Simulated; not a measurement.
## hypothetical diamond Cr with two functionals, 5 layers

The parent structure is Cr in the diamond structure (space group Fd-3m, No. 227; a = 5.095 Å; non-magnetic; a hypothetical phase, not in the database extracts checked). Axes: x, y, z lie along the cube axes.

(Cell as relaxed with PBE.)

Levels (PAW): PBE (420 eV, no SOC); PBEsol (420 eV, scalar-relativistic without spin-orbit coupling).

Each level relaxes its own structure.

| base | PBE | PBEsol |
|---|---|---|
| volume per atom | 16.53 Å³ | 15.70 Å³ |
| lattice parameter a | 509.5 pm | 500.8 pm |
| band gap | zero | zero |

The change: a free-standing slab of 5 layers (10 atoms, 2 a layer) is cut normal to [110], with 15 Å of vacuum and the in-plane cell held at bulk. On relaxing, the slab leaves the diamond structure at both levels: each outermost atom pairs up with one in the layer below, which gives the shortest distance, and the middle layer's atoms end with eight near neighbours instead of four.

```json
[
 {"quantity": "shortest interatomic distance", "PBE": "173.3 pm", "PBEsol": "171.9 pm"},
 {"quantity": "band gap", "PBE": "zero", "PBEsol": "zero"}
]
```

PBE's shortest interatomic distance lies 1.4 pm above PBEsol's (0.8 %); the two agree on the band gap. Neither level is exact; PBEsol is the comparison here, not a measurement.

No phonon test of stability was made. Seeded moments were not kept for the base. All final runs are without spin polarisation. No moments were tried on the slab, whose low-coordinated Cr atoms may well be magnetic, so its distances and zero gap hold for the non-magnetic state only.
